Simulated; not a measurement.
Structures of equal composition on the (100) surface of germanium: 1 pair of surface atoms bonded, Sn on one of 2 atoms of the third shell, Cl on every dangling bond; 1 pair of surface atoms bonded, Sn on one of 2 surface atoms, Cl on every dangling bond; 1 pair of surface atoms bonded, Sn on one of 2 atoms under the surface, Cl on every dangling bond. The slabs share one bottom face, and each structure is named by its start. These are constructed structures in small cells; real faces may alloy, dewet or reconstruct in larger ones, and not all known structures of the face are among them. Slabs of about 17 Å with all that they carry, Fermi-Dirac smearing of 0.025 eV. Bottom of the slabs: built like the top, H on every dangling bond, free. Relaxed from the named starts with such symmetry as they have, on meshes of like density; energies extrapolated to zero smearing; no spin-orbit coupling, no U. Spin-polarised runs, if any, are marked in brackets, and their order is one that fits the cell; the others ran without spin. Where a second, spin-polarised start was run, the lower counts.

These are PBE (plane waves to 420 eV, PAW) values and carry that method's errors.

Problem. Put the candidates in order of energy per 1x1 cell, lowest first, for PBE.

Solution. 1 pair of surface atoms bonded, Sn on one of 2 surface atoms, Cl on every dangling bond (0.000 eV), 1 pair of surface atoms bonded, Sn on one of 2 atoms of the third shell, Cl on every dangling bond (0.014 eV), 1 pair of surface atoms bonded, Sn on one of 2 atoms under the surface, Cl on every dangling bond (0.074 eV (like top atoms buckled by 0.5 Å))
